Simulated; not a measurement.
A thermal frame of BN (wurtzite; a metastable form), cell B64N64, started from the crystal [in the run: it stayed crystalline; mean temperature 293 K (target 300 K); density 3.47 g/cm³], from MD with r2SCAN at 300 K. DFT level: r2SCAN (plane waves, PAW).

```json
{
  "plane_wave_cutoff": "500 eV",
  "k-points": "Γ only",
  "Fermi-Dirac width": "0.026 eV",
  "spin": "not polarised; no spin-orbit coupling"
}
```

A check of the k-sampling: on the last frame of the same run a denser mesh moved the r2SCAN forces by 0.033 eV/Å rms, the static pressure by -0.17 GPa and the free energy by -6 meV/atom.

```yaml
crystal:
  lattice:
    - [10.21065, 0.00000, 0.00000]
    - [0.00000, 8.81823, 0.00000]
    - [0.00000, 0.00000, 8.43049]
  atoms:
    - { symbol: B, position: [0.00231, 0.17854, 0.01062] }
    - { symbol: B, position: [0.12659, 0.09378, 0.26036] }
    - { symbol: B, position: [0.12314, 0.42880, 0.00510] }
    - { symbol: B, position: [0.00628, 0.34118, 0.26318] }
    - { symbol: N, position: [0.00239, 0.17375, 0.19603] }
    - { symbol: N, position: [0.13121, 0.09732, 0.45736] }
    - { symbol: N, position: [0.12381, 0.43632, 0.19854] }
    - { symbol: N, position: [0.00223, 0.34646, 0.44920] }
    - { symbol: B, position: [0.00021, 0.18351, 0.51031] }
    - { symbol: B, position: [0.12243, 0.09642, 0.76362] }
    - { symbol: B, position: [0.12732, 0.43039, 0.51536] }
    - { symbol: B, position: [0.99330, 0.34042, 0.76521] }
    - { symbol: N, position: [0.99925, 0.18303, 0.69978] }
    - { symbol: N, position: [0.12754, 0.09796, 0.94709] }
    - { symbol: N, position: [0.12198, 0.43691, 0.69758] }
    - { symbol: N, position: [0.99447, 0.34369, 0.95098] }
    - { symbol: B, position: [0.00067, 0.67863, 0.99820] }
    - { symbol: B, position: [0.12412, 0.59956, 0.25880] }
    - { symbol: B, position: [0.12731, 0.92693, 0.00839] }
    - { symbol: B, position: [0.99965, 0.84382, 0.25279] }
    - { symbol: N, position: [0.99989, 0.67858, 0.19162] }
    - { symbol: N, position: [0.12284, 0.59316, 0.45152] }
    - { symbol: N, position: [0.12589, 0.92741, 0.19170] }
    - { symbol: N, position: [0.00290, 0.85016, 0.44250] }
    - { symbol: B, position: [0.00071, 0.68445, 0.51379] }
    - { symbol: B, position: [0.12847, 0.59275, 0.75825] }
    - { symbol: B, position: [0.12804, 0.93489, 0.51350] }
    - { symbol: B, position: [0.99675, 0.85060, 0.75547] }
    - { symbol: N, position: [0.99894, 0.67873, 0.69381] }
    - { symbol: N, position: [0.12665, 0.59471, 0.94756] }
    - { symbol: N, position: [0.12169, 0.93212, 0.69725] }
    - { symbol: N, position: [0.00195, 0.84422, 0.94121] }
    - { symbol: B, position: [0.25264, 0.18122, 0.00895] }
    - { symbol: B, position: [0.37809, 0.10732, 0.26568] }
    - { symbol: B, position: [0.37132, 0.43592, 0.01572] }
    - { symbol: B, position: [0.24737, 0.34795, 0.26282] }
    - { symbol: N, position: [0.25378, 0.17990, 0.20042] }
    - { symbol: N, position: [0.38002, 0.10288, 0.45141] }
    - { symbol: N, position: [0.37245, 0.43073, 0.20376] }
    - { symbol: N, position: [0.24813, 0.35055, 0.44938] }
    - { symbol: B, position: [0.25181, 0.18668, 0.51373] }
    - { symbol: B, position: [0.37726, 0.10142, 0.75966] }
    - { symbol: B, position: [0.37004, 0.43104, 0.51213] }
    - { symbol: B, position: [0.24503, 0.34662, 0.76203] }
    - { symbol: N, position: [0.25337, 0.18678, 0.69964] }
    - { symbol: N, position: [0.38192, 0.09754, 0.94658] }
    - { symbol: N, position: [0.37231, 0.43674, 0.70374] }
    - { symbol: N, position: [0.24703, 0.35360, 0.95071] }
    - { symbol: B, position: [0.25137, 0.67951, 0.01264] }
    - { symbol: B, position: [0.37881, 0.59603, 0.26223] }
    - { symbol: B, position: [0.37635, 0.93533, 0.01134] }
    - { symbol: B, position: [0.25286, 0.84723, 0.25363] }
    - { symbol: N, position: [0.25226, 0.67931, 0.19352] }
    - { symbol: N, position: [0.37226, 0.59543, 0.44948] }
    - { symbol: N, position: [0.38064, 0.93285, 0.19568] }
    - { symbol: N, position: [0.24653, 0.84698, 0.44681] }
    - { symbol: B, position: [0.24221, 0.67992, 0.50810] }
    - { symbol: B, position: [0.37556, 0.60434, 0.75416] }
    - { symbol: B, position: [0.37956, 0.92683, 0.51534] }
    - { symbol: B, position: [0.24477, 0.85195, 0.75828] }
    - { symbol: N, position: [0.24602, 0.68336, 0.70094] }
    - { symbol: N, position: [0.37076, 0.59712, 0.94798] }
    - { symbol: N, position: [0.37501, 0.93105, 0.69924] }
    - { symbol: N, position: [0.24866, 0.85488, 0.94462] }
    - { symbol: B, position: [0.50646, 0.18287, 0.00645] }
    - { symbol: B, position: [0.62728, 0.09602, 0.26445] }
    - { symbol: B, position: [0.62174, 0.43135, 0.01546] }
    - { symbol: B, position: [0.50227, 0.34675, 0.25949] }
    - { symbol: N, position: [0.50840, 0.18669, 0.19285] }
    - { symbol: N, position: [0.63082, 0.10077, 0.45584] }
    - { symbol: N, position: [0.62796, 0.42819, 0.20117] }
    - { symbol: N, position: [0.49803, 0.35238, 0.44500] }
    - { symbol: B, position: [0.50270, 0.18877, 0.51174] }
    - { symbol: B, position: [0.62703, 0.09621, 0.75418] }
    - { symbol: B, position: [0.62021, 0.43219, 0.50904] }
    - { symbol: B, position: [0.49540, 0.35605, 0.76147] }
    - { symbol: N, position: [0.50007, 0.18111, 0.70410] }
    - { symbol: N, position: [0.62737, 0.09937, 0.94633] }
    - { symbol: N, position: [0.61854, 0.43407, 0.69732] }
    - { symbol: N, position: [0.50027, 0.35245, 0.94735] }
    - { symbol: B, position: [0.50034, 0.68222, 0.01547] }
    - { symbol: B, position: [0.63006, 0.59767, 0.26452] }
    - { symbol: B, position: [0.62031, 0.92899, 0.00712] }
    - { symbol: B, position: [0.49542, 0.84584, 0.26040] }
    - { symbol: N, position: [0.49876, 0.67807, 0.20174] }
    - { symbol: N, position: [0.62490, 0.59322, 0.44632] }
    - { symbol: N, position: [0.62526, 0.93421, 0.19704] }
    - { symbol: N, position: [0.49443, 0.84043, 0.44614] }
    - { symbol: B, position: [0.49784, 0.67496, 0.50819] }
    - { symbol: B, position: [0.62334, 0.59853, 0.76176] }
    - { symbol: B, position: [0.62515, 0.92609, 0.51324] }
    - { symbol: B, position: [0.49805, 0.85223, 0.75926] }
    - { symbol: N, position: [0.50436, 0.68559, 0.70378] }
    - { symbol: N, position: [0.61802, 0.60056, 0.94689] }
    - { symbol: N, position: [0.62905, 0.92586, 0.69246] }
    - { symbol: N, position: [0.49740, 0.84166, 0.95202] }
    - { symbol: B, position: [0.75154, 0.17914, 0.02101] }
    - { symbol: B, position: [0.87490, 0.09439, 0.26299] }
    - { symbol: B, position: [0.87662, 0.43215, 0.01295] }
    - { symbol: B, position: [0.75513, 0.34618, 0.26503] }
    - { symbol: N, position: [0.75404, 0.17407, 0.20374] }
    - { symbol: N, position: [0.87821, 0.09690, 0.45264] }
    - { symbol: N, position: [0.87807, 0.42383, 0.19667] }
    - { symbol: N, position: [0.74972, 0.35330, 0.45006] }
    - { symbol: B, position: [0.75816, 0.18353, 0.50532] }
    - { symbol: B, position: [0.87539, 0.09664, 0.76462] }
    - { symbol: B, position: [0.87505, 0.43424, 0.50861] }
    - { symbol: B, position: [0.74922, 0.34856, 0.76236] }
    - { symbol: N, position: [0.74802, 0.18267, 0.69531] }
    - { symbol: N, position: [0.87755, 0.09620, 0.94857] }
    - { symbol: N, position: [0.86974, 0.43136, 0.69911] }
    - { symbol: N, position: [0.74479, 0.34625, 0.95359] }
    - { symbol: B, position: [0.74984, 0.68159, 0.00491] }
    - { symbol: B, position: [0.87904, 0.59233, 0.26036] }
    - { symbol: B, position: [0.87422, 0.92836, 0.00557] }
    - { symbol: B, position: [0.74515, 0.85105, 0.26439] }
    - { symbol: N, position: [0.75118, 0.68143, 0.20089] }
    - { symbol: N, position: [0.87394, 0.60033, 0.45416] }
    - { symbol: N, position: [0.87810, 0.93250, 0.19728] }
    - { symbol: N, position: [0.75399, 0.84367, 0.44820] }
    - { symbol: B, position: [0.74818, 0.67752, 0.51571] }
    - { symbol: B, position: [0.87223, 0.59821, 0.76176] }
    - { symbol: B, position: [0.87723, 0.92882, 0.50896] }
    - { symbol: B, position: [0.75038, 0.83977, 0.75725] }
    - { symbol: N, position: [0.74558, 0.67746, 0.70038] }
    - { symbol: N, position: [0.87457, 0.60253, 0.94427] }
    - { symbol: N, position: [0.87371, 0.93240, 0.69503] }
    - { symbol: N, position: [0.74788, 0.84456, 0.95029] }
```

Forces from the machine-learned potential CHGNet 0.3.0 on some atoms (eV/Å):

| atom | Fx Fy Fz |
|---|---|
| B1 | -0.171 -0.374 0.276 |
| N38 | -0.135 -0.562 -0.271 |
| N40 | 0.109 -0.509 -0.059 |
| B41 | 0.278 -0.658 0.060 |
| N71 | 0.070 0.606 -0.129 |
| N104 | 0.446 -0.753 -0.480 |

Task: Give the DFT forces on the same atoms (eV/Å), the static pressure (no kinetic part), the Kohn-Sham gap at the supercell's Γ point.

Result: 
| atom | Fx Fy Fz |
|---|---|
| B1 | -0.363 -0.393 0.319 |
| N38 | -0.351 -0.611 -0.367 |
| N40 | 0.241 -0.777 0.304 |
| B41 | 0.426 -0.918 -0.009 |
| N71 | -0.168 0.992 -0.253 |
| N104 | 0.739 -1.327 -0.731 |
static pressure (no kinetic part): -0.64 GPa
Kohn-Sham gap at the supercell's Γ point: 5.97 eV
